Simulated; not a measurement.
Consider a (110) superlattice of 2 layers of CdS and 2 of CdSe (both in the zinc blende type), in-plane lattice that of CdS; the cell holds Cd4S2Se2 (CdS and CdSe held in this type, which need not be the stable form).

Method: PBE (plane waves to 420 eV, PAW). No spin–orbit coupling; PBE gaps are too small against experiment. Its k-point mesh 6×4×3, Fermi–Dirac width 0.01 eV.

Task: Predict its period and gap.

Result: The period is 8.76 Å and the in-plane lattice vector comes out as 4.190 Å. The strain of bulk CdSe held on this lattice, in plane and along the normal comes out as -4.36 %, then +4.48 % and the PBE gap of the superlattice over the mesh and listed points off it comes out as 0.63 eV.
